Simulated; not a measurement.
We look at the reaction energy. Reaction: KV2Se2O (P4/mmm) → V2Se2O (P4/mmm) + K (bcc). A negative value means that the right-hand side lies lower.

V2Se2O (P4/mmm), 5 atoms in the cell, strained: lattice held at the given values; this is a structure built by hand that this text hasn't matched to a measured one; metallic (partly filled levels) with PBE; spin state with PBE: moments up on 1 and down on 1 atoms, net moment 0.0 μB a cell, k-point mesh 8×8×4 on the run's own vectors.
```yaml
crystal:
  lattice:
    - [3.97000, 0.00000, 0.00000]
    - [0.00000, 3.97000, 0.00000]
    - [0.00000, 0.00000, 7.00000]
  atoms:
    - { symbol: V, position: [0.00000, 0.50000, 0.00000] }
    - { symbol: V, position: [0.50000, 0.00000, 0.00000] }
    - { symbol: Se, position: [0.00000, 0.00000, 0.24129] }
    - { symbol: Se, position: [0.00000, 0.00000, 0.75871] }
    - { symbol: O, position: [0.50000, 0.50000, 0.00000] }
```
Directions of the spins with PBE, in the order of the atoms (0 for none): + - 0 0 0.

K (bcc, Im-3m), 1 atom in the cell, k-point mesh 16×16×16 on the run's own vectors. Conventional cell: a = 5.1737 Å, b = 5.1737 Å, c = 5.1737 Å, α = 90.00°, β = 90.00°, γ = 90.00°.

KV2Se2O (P4/mmm), 6 atoms in the cell, strained: lattice held at the given values; this is a structure built by hand that this text hasn't matched to a measured one; metallic (partly filled levels) with PBE; spin state with PBE: moments up on 1 and down on 1 atoms, net moment 0.0 μB a cell, k-point mesh 8×8×4 on the run's own vectors.
```yaml
crystal:
  lattice:
    - [3.97000, 0.00000, 0.00000]
    - [0.00000, 3.97000, 0.00000]
    - [0.00000, 0.00000, 7.35000]
  atoms:
    - { symbol: V, position: [0.00000, 0.50000, 0.00000] }
    - { symbol: V, position: [0.50000, 0.00000, 0.00000] }
    - { symbol: Se, position: [0.00000, 0.00000, 0.23456] }
    - { symbol: Se, position: [0.00000, 0.00000, 0.76544] }
    - { symbol: O, position: [0.50000, 0.50000, 0.00000] }
    - { symbol: K, position: [0.50000, 0.50000, 0.50000] }
```
Directions of the spins with PBE, in the order of the atoms (0 for none): + - 0 0 0 0.

Computed with an electronic-structure code (plane waves, PAW), the program's default PAW set, cutoff 420 eV, 500 eV for r2SCAN. The structures are at rest with PBE+D3(BJ), within the held lattices; other levels are single points on them. Neutral cells; Fermi-Dirac smearing of at most 0.10 eV in the solids, energies taken to zero width. The lattices are those relaxed with PBE+D3(BJ) or held as stated, so at other levels the solids can be strained, which adds to the spread. A dispersion term (D3(BJ), or D4 for r2SCAN) was computed beside these levels and is taken off wherever the name lacks it. No zero-point or thermal terms. No structure search was made; lower ones may exist. No Hubbard U is applied. No search over spin orders was made beyond those shown.

Question: Estimate the value that PBE returns for this input.

Answer: 1.96 eV, for KV2Se2O (P4/mmm) → V2Se2O (P4/mmm) + K (bcc).

Question: What do the other levels give, and how wide is the spread?

Answer: 
| Level | value (eV) | less PBE |
|---|---|---|
| PBE+D3(BJ) | 2.49 | 0.53 |
| r2SCAN | 2.69 | 0.73 |

The levels shown span 0.73 eV, from PBE (1.96) to r2SCAN (2.69).

The program is a first-principles code.
